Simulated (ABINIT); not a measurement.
Checking a run of ABINIT on Na₃ZrF₈ (I4/mmm, 12 atoms in the cell). The aim is a self-consistent single point with DFT, LDA (PW92), plane waves, norm-conserving pseudopotentials (PseudoDojo nc-sr-04 LDA standard).

Cell that was meant: a = 6.5054 Å, b = 6.5054 Å, c = 6.5054 Å, α = 132.20°, β = 132.20°, γ = 69.91°.

Part of the input:

```
# Na3ZrF8, PseudoDojo nc-sr-04 LDA standard
pp_dirpath "./"
pseudos "Na.upf, Zr.upf, F.upf"
acell 3*1.0
rprim
        -2.6355000000    2.6355000000    5.3318050000
         2.6355000000   -2.6355000000    5.3318050000
```

The program printed (abridged):

```
 Symmetries : space group Cm (#  8); Bravais mC (1-face-center monocl.)

 -outvars: echo values of preprocessed input variables --------
   [... lines left out ...]
         ecut(hartree)=     44.000   => boxcut(ratio)=   2.06120

12 -1012 1 -1 1968                            pspcod,pspxc,lmax,lloc,mmax
     nproj     2     2     0

12 -1012 2 -1 1584                            pspcod,pspxc,lmax,lloc,mmax
     nproj     2     2     2

12 -1012 2 -1 824                             pspcod,pspxc,lmax,lloc,mmax
     nproj     2     2     1

   8.22336537E+03                                ecore*ucvol(ha*bohr**3)

_setup2: Arith. and geom. avg. npw (full set) are    2065.656    2065.644
--- !BeginCycle
solver: {iscf: 7, nstep: 50, nline: 4, wfoptalg: 0, }
tolerances: {toldfe: 1.00E-09, }
...

     iter   Etot(hartree)      deltaE(h)  residm     vres2
 ETOT  1   2787.8324634035     2.788E+03 8.308E-01 4.059E+04
 ETOT  2   2784.5983138656    -3.234E+00 1.188E-01 4.755E+04
 ETOT  3   2777.6363605901    -6.962E+00 2.730E-01 5.077E+02
 ETOT  4   2777.5248461947    -1.115E-01 5.798E-02 2.884E+01
 ETOT  5   2777.5203646658    -4.482E-03 3.472E-02 1.560E+00
 ETOT  6   2777.5201834184    -1.812E-04 1.355E-02 3.852E-01
 ETOT  7   2777.5201346592    -4.876E-05 1.017E-02 4.151E-03
 ETOT  8   2777.5201341195    -5.397E-07 7.322E-03 2.691E-04
 ETOT  9   2777.5201340873    -3.219E-08 5.110E-03 6.239E-06
 ETOT 10   2777.5201340865    -8.099E-10 2.789E-03 6.800E-07
 ETOT 11   2777.5201340864    -9.095E-11 1.353E-03 2.264E-08
 At SCF step   11, etot is converged :
  for the second time, diff in etot=  9.095E-11 < toldfe=  1.000E-09

 Cartesian components of stress tensor (hartree/bohr^3)
  sigma(1 1)= -1.19495978E+01  sigma(3 2)=  5.81335455E-01
  sigma(2 2)= -1.19495978E+01  sigma(3 1)=  5.81335455E-01
  sigma(3 3)= -2.52027107E+00  sigma(2 1)=  3.10792464E+00

 ----iterations are completed or convergence reached----

 reduced coordinates (array xred) for   12 atoms
       0.944863062312      0.944863062312      0.000000000000
       0.472431531161      1.417294593483      0.944863062322
       1.417294593483      0.472431531161      0.944863062322
       0.000000000000      0.000000000000      0.000000000000
       1.671727318884      1.671727318884      1.015463230317
   [... lines left out ...]
 Fermi (or HOMO) energy (eV) =  55.81354   Average Vxc (eV)= -22.07728
total_energy        :  2.77752013408639E+03
   [... lines left out ...]
total_energy_eV     :  7.55801665475035E+04
band_energy         : -1.57690842933321E+02
...

-Cartesian components of stress tensor (GPa)         [Pressure=  2.5910E+05 GPa]
- sigma(1 1)= -3.51569246E+05  sigma(3 2)=  1.71034767E+04
- sigma(2 2)= -3.51569246E+05  sigma(3 1)=  1.71034767E+04
- sigma(3 3)= -7.41489225E+04  sigma(2 1)=  9.14382844E+04

 Calculation completed.
```

Question: Can these results be used? Check the input.

Answer: The run is not sound. The fault is this: cell in Angstrom typed without its unit, so read as bohr. 1 bohr is 0.529 Å, so the cell vectors shrink to 0.529 of their length and the volume to 0.148. The atoms, given separately in bohr (xcart), keep their Cartesian positions, so they no longer fit the cell and the symmetry drops from I4/mmm to Cm. To fix it, give the lengths in the unit that the key or card expects. The run converged in 11 iterations without an error; against the sound input the free energy rises by 7170 eV/atom, the pressure goes from -4.16 to 259100 GPa and the largest force goes from 0.328 to 536800 eV/Å.

An input that runs soundly differs in these lines (not the only fix; some lines may just follow from the change or write a value another way):
```diff
-acell 3*1.0
+acell 3*1.0 Angstrom
```

With that input, the run converged in 11 iterations: free energy E − TS -10469.89 eV; Fermi level (on the code's own zero) -0.81 eV; pressure -4.16 GPa; largest force (vector length) 0.328 eV/Å (DFT, LDA (PW92), plane waves, norm-conserving pseudopotentials (PseudoDojo nc-sr-04 LDA standard)).

On the sound input: the starting cell comes from a database of computed structures (which also holds hypothetical and non-ambient phases and stackings), without a prior relaxation at this level. With a pressure of about -4 GPa the cell is away from its equilibrium volume at this level. The run is not spin-polarised, though the cell has an odd number of valence electrons (95), so a magnetic state may lie lower.
